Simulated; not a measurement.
Structure of liquid or glassy (it is in mid-quench) Si$_{24}$O$_{48}$H$_{2}$ (periodic cell): The frame is taken from the quench, at a set temperature of 2320 K (mean kinetic temperature of the ramp that ends there 2730 K), run with the CHGNet potential and a short-range wall. O atoms were pushed apart under 1.9 Å during the dynamics, to hinder bonds among them. The volume is set by the preparation, not predicted. It is a model cell: composition and starting density were chosen by hand, and all elements were melted together. Formal charges leave 2 electrons over. The stretch lasted under a few ps.

```xyz
74
Lattice="10.6057 0.0000 0.0000 0.0000 10.6057 0.0000 0.0000 0.0000 10.6057" Properties=species:S:1:pos:R:3 pbc="T T T"
Si     6.6349     1.1338     9.6466
Si     2.4312     3.7485     7.7893
Si     1.5747     6.9630     0.9658
Si     8.8229     2.1139     7.2632
Si     4.2118    10.4010     4.9834
Si     5.6127     8.8546     9.9546
Si     7.3608     0.5494     5.0649
Si     2.8653     5.6292     3.2718
Si     9.4490    10.3829     6.3338
Si     4.2494     7.9037     7.0167
Si     1.8022     2.5097    10.4107
Si     8.0506     1.5588     2.0055
Si     1.0415     3.4242     4.9820
Si     1.8965     6.7648     8.4823
Si     7.4090     4.2365     0.9726
Si     9.5331     8.7391     0.3599
Si     4.1693     8.7101     2.0220
Si    10.4530     1.2043     0.3090
Si     7.9166     4.7496     8.4066
Si     1.5213     1.2146     5.4145
Si     5.0800     3.5208     8.7286
Si     4.2148     4.1850     0.7922
Si     9.5216     7.5201     8.0417
Si     7.0925     7.4001     1.3247
O      1.3236     0.8971     0.0509
O      2.5021     4.4673     4.6343
O      1.7943     5.6587     2.1493
O      5.8637     3.5612     0.8556
O      6.1904    10.1958     9.0960
O      9.4961     1.0457     1.6233
O      8.4616     8.3410     1.6067
O      5.4443     7.7014     1.9120
O      8.0454     4.7064    10.1012
O      4.0541     3.5860     7.2403
O      4.8903     7.9771     8.6789
O      2.2546     2.5492     8.7753
O      3.9217     9.2096     6.1175
O     10.1843     0.8191     7.2220
O      2.0896     6.8988     9.9841
O      1.6075     2.7288     6.4081
O      2.4973     8.3946     1.3709
O      6.7380     7.8293    10.4994
O      6.4668     4.0383     8.0411
O      5.0587     6.5849     6.4263
O      7.7322     0.9635     3.4550
O      2.5300     7.5289     7.1867
O      8.0943     6.3682     8.0704
O      8.0704     1.8372     5.9532
O      4.6563     9.4206     0.6395
O      3.0855     0.8453     5.2679
O      9.2508     8.2610     9.3820
O      0.3160     6.8926     8.1958
O     10.1222     3.8944     5.3116
O      0.5607     1.8965     4.4585
O      5.7863     0.4603     5.1770
O      7.9280     1.6977     8.7260
O      7.1905     1.1503     0.5977
O      5.0771     1.9626     9.4751
O      0.4023     3.0874     0.3541
O      9.0022     3.7869     7.6127
O      4.1394     5.1246     2.2499
O      2.8084     3.3016     0.6887
O      9.8856     8.8411     7.1163
O      7.6954     3.1756     2.2692
O      3.9419     9.6636     3.4273
O      4.6220     4.6293     9.9475
O      2.2357     5.1375     8.4804
O      7.6116     5.9016     1.6662
O     10.0300    10.2255     0.0693
O      7.8478     9.6808     5.7031
O      3.5593     6.9684     3.6779
O      0.2610     7.8943     1.1258
H      4.3708     5.7595     6.5140
H      9.4615     3.9497     4.5312
```

These are PBE, scalar-relativistic without spin-orbit coupling (plane waves to 420 eV, PAW) values and carry that method's errors. Sampling: the zone centre alone; Fermi-Dirac width 0.1 eV; no spin polarisation.

Q: What static pressure (without the ions' kinetic part) does the frame have on this sampling and cutoff?

A: -2.81 GPa

Q: Give the forces on the atoms.

A: 
| atom | Fx | Fy | Fz |
|---|---|---|---|
| Si1 | -1.28 | -1.05 | -0.09 |
| Si2 | 3.29 | -1.70 | -2.90 |
| Si3 | 2.33 | 4.19 | 2.38 |
| Si4 | 0.80 | 1.81 | 6.42 |
| Si5 | 2.68 | -4.36 | -2.35 |
| Si6 | -2.26 | 0.82 | -1.28 |
| Si7 | -0.22 | -0.08 | -2.61 |
| Si8 | 4.16 | 0.01 | 1.81 |
| Si9 | 0.71 | -9.06 | -1.51 |
| Si10 | -1.21 | -1.17 | 2.40 |
| Si11 | -0.18 | -1.36 | -1.78 |
| Si12 | -2.23 | 1.23 | -0.64 |
| Si13 | 1.12 | 4.14 | -1.22 |
| Si14 | -1.29 | -0.49 | -3.90 |
| Si15 | -2.61 | 2.68 | 1.45 |
| Si16 | 1.66 | -2.64 | 0.41 |
| Si17 | -3.26 | -1.69 | 0.87 |
| Si18 | -3.23 | -0.67 | 2.74 |
| Si19 | -0.26 | 0.97 | 1.37 |
| Si20 | 1.95 | -6.06 | 4.47 |
| Si21 | -0.85 | 0.23 | -0.47 |
| Si22 | 2.30 | 0.00 | 4.93 |
| Si23 | -2.88 | 0.39 | -0.59 |
| Si24 | -1.34 | -0.31 | 4.09 |
| O25 | 5.70 | 0.71 | -1.03 |
| O26 | -3.36 | -1.05 | -1.31 |
| O27 | -4.85 | 1.86 | -4.69 |
| O28 | -0.12 | 0.89 | 1.05 |
| O29 | 0.76 | 0.84 | 1.63 |
| O30 | 1.18 | 2.57 | 1.34 |
| O31 | -0.62 | 0.77 | -0.96 |
| O32 | 3.42 | -1.69 | 1.90 |
| O33 | 0.03 | -1.62 | -0.07 |
| O34 | -0.54 | 0.43 | 3.00 |
| O35 | -0.77 | 1.22 | -1.23 |
| O36 | -1.37 | -1.33 | 3.30 |
| O37 | 1.76 | 1.27 | -0.52 |
| O38 | -1.79 | 5.57 | 2.97 |
| O39 | 0.37 | 0.17 | 4.80 |
| O40 | 0.32 | 1.62 | 0.68 |
| O41 | 3.01 | -1.87 | 1.72 |
| O42 | -0.56 | 0.81 | -4.48 |
| O43 | 0.12 | 0.34 | 0.31 |
| O44 | -2.56 | -1.61 | 0.45 |
| O45 | -0.63 | -1.43 | 2.44 |
| O46 | 2.19 | -0.40 | 1.59 |
| O47 | 2.31 | -0.07 | -1.07 |
| O48 | -2.20 | -1.35 | -3.21 |
| O49 | 1.26 | 1.93 | -3.45 |
| O50 | -1.12 | 2.13 | -0.19 |
| O51 | -1.09 | 1.09 | 4.69 |
| O52 | 1.49 | -2.59 | -0.42 |
| O53 | -1.02 | 1.53 | -1.82 |
| O54 | -0.72 | 2.51 | -4.65 |
| O55 | -3.33 | -0.12 | -0.08 |
| O56 | 0.24 | -0.34 | -1.18 |
| O57 | -0.18 | -0.11 | 0.17 |
| O58 | 2.59 | 1.19 | -1.63 |
| O59 | -3.15 | -1.89 | -1.02 |
| O60 | 0.54 | -2.18 | -0.32 |
| O61 | 0.40 | -3.25 | -2.89 |
| O62 | 3.04 | 0.61 | 1.36 |
| O63 | -1.34 | 1.72 | -2.18 |
| O64 | 2.74 | 0.23 | -1.41 |
| O65 | 1.22 | 1.38 | 0.89 |
| O66 | -1.20 | 0.90 | -5.12 |
| O67 | -0.94 | -0.34 | -1.50 |
| O68 | -0.85 | -2.59 | -0.58 |
| O69 | -0.57 | -0.19 | -1.81 |
| O70 | 2.31 | 3.36 | 0.15 |
| O71 | -0.84 | 0.79 | 1.28 |
| O72 | -2.87 | -0.67 | -1.80 |
| H73 | 2.39 | 2.39 | -0.58 |
| H74 | 1.32 | 0.02 | 1.49 |
(forces in eV/Å)
